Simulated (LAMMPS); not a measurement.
Melts of Ni (fcc) with 50 % of Ni sites Al cooled to 300 K at several rates.

All values are model results, not measurements: classical MD, pair style meam, file MoCoNiVFeAlCr_2nn.meam; code LAMMPS.

```json
[
 {"cooling rate (K/s)": "1e+12", "energy above the crystal": "-0.098 eV/atom", "state": "partly crystallised", "density": "5.56 g/cm³ (one sample)", "coordination number of Al by Ni": "7.30 (counted to 3.26 Å)", "rough cost": "100 core-minutes"},
 {"cooling rate (K/s)": "1e+13", "energy above the crystal": "-0.084 eV/atom", "state": "glass", "density": "5.53 g/cm³ (one sample)", "coordination number of Al by Ni": "7.23 (counted to 3.26 Å)", "rough cost": "22 core-minutes"},
 {"cooling rate (K/s)": "1e+14", "energy above the crystal": "-0.037 eV/atom", "state": "glass", "density": "5.47 g/cm³ (one sample)", "coordination number of Al by Ni": "6.99 (counted to 3.26 Å)", "rough cost": "11 core-minutes"}
]
```

The crystal of the energy column is the starting one, relaxed: an fcc lattice with Ni and Al placed at random, not the stable ordered NiAl (B2). Negative values therefore don't mean that the glass is more stable than crystalline NiAl.

Costs are rough and include melting and analysis.

Caution (row 1e+12): the cell holds only 500 atoms, a count taken from the fcc starting crystal, so its size and shape can affect freezing.
